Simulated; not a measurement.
Start from ZnSiP2 in the chalcopyrite structure (space group I-42d, No. 122; a = 5.419 Å, c = 10.539 Å). Axes: x, y, z lie along a, b, c of the conventional cell.

The values are results of DFT with PBE, PAW potentials and a 420 eV plane-wave cutoff, spin-orbit coupling left out, not measurements.

Before the change:

* **Band gap**: 1.36 eV

One thing is altered: strain tensor (xx, yy, zz, yz, xz, xy) = (−0.18, +1.11, −0.25, +0.55, +0.74, −0.27) %, atoms relaxed at fixed cell.

### Question
How does this affect the band gap?

### Answer
The band gap shrinks by 0.07 eV, from 1.36 eV to 1.29 eV.

### Question
How does this affect the energy relative to the base?

### Answer
The energy increases by 2.3 meV/atom.

Whether these cells are dynamically stable was not tested.
